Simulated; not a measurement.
Base system: Pt in the fcc (Cu type) structure (space group Fm-3m, No. 225).

```cif
data_Pt
_chemical_formula_sum 'Pt1'
_space_group_name_H-M_alt 'P 1'
_space_group_IT_number 1
_cell_length_a 2.77063
_cell_length_b 2.77063
_cell_length_c 2.77063
_cell_angle_alpha 60.000
_cell_angle_beta 60.000
_cell_angle_gamma 60.000
loop_
_space_group_symop_operation_xyz
  'x, y, z'
loop_
_atom_site_label
_atom_site_type_symbol
_atom_site_fract_x
_atom_site_fract_y
_atom_site_fract_z
_atom_site_occupancy
Pt1 Pt 0.00000 0.00000 0.00000 1
```

All numbers come from PBEsol, no spin-orbit coupling.

For the base:

The volume per atom is 15.04 Å³ and the largest site moment comes out as 0.00 μB.

One thing is altered: every Pt is replaced by Co, then cell and atoms are relaxed.

Tabulated Pauling electronegativity and covalent radius: Pt 2.28, 1.36 Å; Co 1.88, 1.26 Å.

**Question.** How does this affect the volume per atom?

**Answer.** The volume per atom shrinks by 4.62 Å³ to 10.42 Å³.

**Question.** Predict the new largest site moment.

**Answer.** The largest site moment goes from zero to 1.66 μB.

The magnetic state is the one reached from the starting moments; the real material's order can differ, and small cells can't hold many antiferromagnetic ones. Whether these cells are dynamically stable was not tested. Spin-polarised in the final run: Co; the other runs are not. This is not the structure that Co has at room temperature and ambient pressure.
